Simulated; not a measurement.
We consider Zr2N2S (P-3m1, No. 164, 5 atoms in the cell; start mp-553875), described by PBEsol (plane waves, PAW).

Settings: plane-wave cutoff 500 eV, 12×12×6 k mesh (along the axes of the cell as run), Fermi–Dirac smearing 0.05 eV, scalar-relativistic PAW data made under PBE.

Cell (relaxed at this level):

Zr$_{2}$N$_{2}$S is modelled in the trigonal space group P-3m1 (No. 164), Pearson symbol hP5. Cell: a = 3.5926 Å, b = 3.5926 Å, c = 6.3691 Å, α = 90.00°, β = 90.00°, γ = 120.00°. Zr on 2d has 4 N at 2.121–2.166 Å and 3 S at 2.799 Å. S on 1a sees 6 Zr at 2.799 Å (octahedral). N on 2d sees 4 Zr at 2.121–2.166 Å (tetrahedral). (Neighbours: up to the widest gap in distance over summed covalent radii, below 1.35, at either atom; cation-cation and far metal-metal contacts left out.)

**Question.** Estimate the band gap that the calculation returns.

**Answer.** 
- band gap = 0.53 eV (on the SCF k mesh)

Note: the relaxation could not lower the start's symmetry, so the cell can be a saddle point above a distorted one.

Spin–orbit coupling is not included.

It cost about 90 core-seconds (a rough figure) of CPU time.

A start named mp-… is a Materials Project structure, which need not be a measured phase.
